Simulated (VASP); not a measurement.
KZnF3: energy against volume

KZnF3 (cubic perovskite, Pm-3m, 14.077 Å³/atom and stress up to 0.09 GPa in the relaxed cell, cube axes along x, y and z) under an equal strain ε along all three axes. PBE in VASP (plane waves, PAW), 600 eV, 8×8×8 Γ-centred mesh, Gaussian smearing 0.05 eV; ions are relaxed, or left where forces stay under 0.02 eV/Å, within the symmetry of each cell. Against the start cell, which lies near the measured one, the relaxed cell differs by 6.0 % in volume; the values below rest on it.

Here V stands for volume and E for E less E0. The pressures are those the code prints from the stress, without a correction for the finite plane-wave basis (Pulay stress). They lie below the pressures that the slope of E gives, so they cross zero at a smaller volume than that of the energy minimum, and the relaxed cell is slightly smaller than the one of lowest energy.

| volume (Å³/atom) | E less E0 (meV/atom) | pressure (GPa) |
|---|---|---|
| 12.8475 | ? | ? |
| 13.2489 | 14.59 | 5.07 |
| 13.4528 | 8.53 | 3.72 |
| 13.6587 | 4.15 | 2.44 |
| 13.8667 | 1.32 | 1.20 |
| 14.0768 | 0.00 | 0.09 |
| 14.2890 | 0.07 | -0.93 |
| 14.5033 | 1.51 | -1.90 |
| 14.7198 | 4.21 | -2.80 |
| 14.9384 | 8.09 | -3.63 |

Fit E of the 9 rows that show it with the third-order Birch-Murnaghan form, a cubic in V^(-2/3). With u = V^(-2/3) - 0.172, the rows have u = 0.006599, 0.004790, 0.003009, 0.001255, -0.000474, -0.002176, -0.003853, -0.005506, -0.007134. Least squares gives E = 0.217 + 580.56·u + 239232·u² + 430448·u³. Residuals (row less fit): 0.000, -0.004, 0.008, -0.003, 0.004, -0.012, 0.003, 0.009, -0.004; standard error 0.009 (degrees of freedom: 5). Its minimum lies at u = -0.001217, so V0 = (0.170783)^(-3/2) = 14.17. There d²E/du² = 475300 and d³E/du³ = 2583000, so B0 = (4/9) × 14.17^(-7/3) × 475300 × 0.160218 = 69.7 GPa (the last factor turns the table's units into GPa), and B0' = 4 + (2/3) × 0.170783 × (2583000)/475300 = 4.6. B0' rests on the cubic coefficient alone and has a standard error of 0.1 from these residuals.

Question: Estimate the missing E (V = 12.8475); what did the run itself give?

Answer: u = 0.010300, so E = 0.217 + 580.56 × 0.010300 + 239232 × 0.010300² + 430448 × 0.010300³ = 32.047 meV/atom. The calculation gives 32.12 meV/atom, 0.073 meV/atom above the prediction (0.2 % of the range of E in the table). The row lies outside the fitted rows, so this is an extrapolation. From the scatter of the fitted rows alone, a prediction at this place has a standard error of 0.041 meV/atom, so the miss is 1.8 times that.

The primitive cell can neither tilt nor turn polar against its symmetry, as such crystals can under strain. Other structures, which can take over under pressure, weren't tried. The same form fitted to the pressure column gives B0' = 4.5; series where the two differ by over 0.4 aren't shown. Rows are the converged runs of the series near zero and its far end, less any whose ions stayed unrelaxed beside relaxed ones; series whose fitted rows scatter by over a few per cent of the range, as at a crossing or softening among them, aren't shown in this form.
